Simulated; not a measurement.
Band offset of SrTiO3/SrHfO3 (001) on SrHfO3 by the potential line-up, from a (001) superlattice of 4 unit cells of SrTiO3 and 4 of SrHfO3 (both in the cubic perovskite type), in-plane lattice that of SrHfO3 strained by -3 %; the cell holds Sr8O24Ti4Hf4 (SrHfO3 held in this type, which need not be the stable form; untilted and non-polar, as the cell's symmetry holds it, where a distortion can lie lower). Offsets are the edge of SrHfO3 less that of SrTiO3.

Levels used, each named beside its values: PBE (plane waves to 420 eV, PAW); HSE06 (plane waves to 420 eV, PAW). Geometries and values that name no level are of the first. Scalar-relativistic, without spin–orbit coupling; the runs are not spin-polarised; PBE gaps are too small against experiment. Its k-point mesh 6×6×1, Fermi–Dirac width 0.01 eV. HSE06 ran on meshes of its own (5×5×5); its edges and gaps are taken over the mesh and over extra points off it, mostly where PBE has its edges.

| quantity (eV) | SrTiO3 | SrHfO3 |
|---|---|---|
| valence edge over the bulk's mean potential (HSE06) | 4.534 | 4.459 |
| conduction edge over the same (HSE06) | 7.692 | 9.740 |

In the superlattice the mean electrostatic potential energy in SrHfO3 lies -0.133 eV against that in SrTiO3 (PBE).

Work out the offsets and the type of alignment.

Valence: 4.459 − (4.534) + (-0.133) = -0.21 eV. Conduction: 9.740 − (7.692) + (-0.133) = +1.91 eV. The junction is type I (straddling).
